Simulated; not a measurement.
Consider BaF$_{2}$ (space group P6_3/mmc, No. 194; a = 4.358 Å, c = 5.996 Å; a cell from a computed database, its experimental status unchecked).

Now apply this change: hydrostatic tension (pressure −2 GPa).

Levels (PAW): PBEsol (420 eV, spin-orbit coupling left out); PBEsol+SOC (420 eV, noncollinear with spin-orbit coupling).

The geometry is relaxed with PBEsol.

* **PBEsol valence-band top at Γ**: 0.00, -0.21, -0.21 eV
* **PBEsol lowest conduction level above the VBM at special points**: Γ 6.03 eV; K 6.11 eV; M 7.12 eV; L 7.45 eV
* **PBEsol pressure**: -2.00 GPa

**Question.** What does PBEsol+SOC give at this geometry for the valence-band top at Γ, lowest conduction level above the VBM at special points and pressure?

**Answer.** The valence-band top at Γ (three highest Kramers pairs, from the VBM) becomes 0.00, -0.15, -0.30 eV (PBEsol: 0.00, -0.21, -0.21 eV); the lowest conduction level above the VBM at special points goes from Γ 6.03 eV; K 6.11 eV; M 7.12 eV; L 7.45 eV to Γ 6.02 eV; K 6.11 eV; M 7.11 eV; L 7.44 eV; the pressure is nearly the same (-2.00 GPa against -2.01 GPa).

Single points use the geometry relaxed with PBEsol. Differences between runs with and without spin-orbit coupling are approximate. The levels and masses belong to the bands next to the band gap. Load acts through the strain it causes; cell and atoms are relaxed under it. Stability against distortions was not tested.
